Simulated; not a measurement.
## A short convergence ladder for Fe₃Ge (Fm-3m, 4 atoms in the cell)

```xyz
4
Lattice="0.0000 2.8670 2.8670 2.8670 0.0000 2.8670 2.8670 2.8670 0.0000" Properties=species:S:1:pos:R:3 pbc="T T T"
Fe     2.8670     2.8670     2.8670
Fe     1.4335     1.4335     1.4335
Fe     4.3004     4.3004     4.3004
Ge     0.0000     0.0000     0.0000
```
Moments meant for the start (each program seeds them in its own way; μB, in the order of the atoms Fe Fe Fe Ge): 4.0 4.0 4.0 0.0.

Base method: LDA (PW92), default PAW files made with PBE (plane waves).

Base settings: basis.ecutwfc = 420 eV; kpoints.mp_grid.grid = 10 10 10; hamiltonian.xc = lda; hamiltonian.pseudopotentials = {kind: paw} (the program's default PAW files); magnetization.spin_polarized = true; scf.occupations.method = gaussian; scf.occupations.width = 0.1 eV.

Core times come from one kind of shared machine, to one figure; runs under 30 s give none.

**The force threshold of a relaxation**

On Fe3Ge (I4mm, 4 atoms in the cell): one atom moved by 0.15 angstrom.

In this ladder: relax = atoms.

The mesh stays at the base's, so the ladder's end is converged at best in this setting alone.

Only quantities that move along the ladder and can be compared are tabulated.

| relax.f_tol | largest force left (eV/Å) | relaxation steps | core time / last (rough) |
|---|---|---|---|
| 0.2 eV/Å | 0.0119 | 3 | 0.7 |
| 0.1 eV/Å | 0.0117 | 4 | 0.7 |
| 0.05 eV/Å | 0.0114 | 4 | 0.8 |
| 0.03 eV/Å | 0.0112 | 4 | 0.7 |
| 0.02 eV/Å | 0.0111 | 4 | 0.8 |
| 0.01 eV/Å | 0.0003 | 5 | 0.8 |
| 0.005 eV/Å | 0.0001 | 5 | 0.9 |
| 0.002 eV/Å | 0.0001 | 5 | 0.9 |
| 0.001 eV/Å | 0.0001 | 6 | 1 |

Coarsest relax.f_tol that holds the largest force left within 0.01 eV/Å of the last step, with all finer ones: 0.01 eV/Å; the step before is off by 0.011 eV/Å.

On the base run: the starting cell comes from a database of computed structures (which also holds hypothetical and non-ambient phases and stackings), without a prior relaxation at this level. Its lattice was rescaled by up to half a per cent. The magnetic order is the one reached from the typed start; others were not searched systematically. In the base run, with a pressure of about -18 GPa the cell is away from its equilibrium volume at this level.

Keys are those of the program.
